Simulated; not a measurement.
```xyz
24
Lattice="3.9090 0.0000 0.0000 -1.9545 3.3853 0.0000 0.0000 0.0000 76.6793" Properties=species:S:1:pos:R:3 pbc="T T T"
Ca     0.0000     0.0000     0.0036
Ca     0.0000     4.5137     3.2019
Ca     0.0000     2.2569     6.3937
Ca     0.0000     0.0000     9.5849
Ca     0.0000     4.5137    12.7762
Ca     0.0000     2.2569    15.9679
Ca     0.0000     0.0000    19.1663
Ca     0.0000     2.2569    22.3648
Ca     0.0000     4.5137    25.5633
Ca     0.0000     2.2569    28.7617
Ca     0.0000     0.0000    31.9534
Ca     0.0000     4.5137    35.1447
Ca     0.0000     2.2569    38.3360
Ca     0.0000     0.0000    41.5277
Ca     0.0000     4.5137    44.7260
Ca     0.0000     0.0000    47.9246
Ca     0.0000     2.2569    51.1231
Ca     0.0000     0.0000    54.3215
Ca     0.0000     4.5137    57.5132
Ca     0.0000     2.2569    60.7045
Ca     0.0000     0.0000    63.8957
Ca     0.0000     4.5137    67.0875
Ca     0.0000     2.2569    70.2858
Ca     0.0000     4.5137    73.4844
```

Computed with PBE (plane waves to 420 eV, PAW). Spin–orbit coupling is left out. Its k-point mesh 27×27×2, Fermi–Dirac width 0.1 eV.

### Question
Which polytype is this, and how does it compare with the cubic form?

### Answer
Ca 24R (hccccchc), stacking ACBACBABCBACBACABACBACBC, hexagonality 25 %, space group R-3m (a stacking that need not occur in nature); +2 meV/atom against 3C, layer spacing over a = 0.8173 (ideal 0.8165).
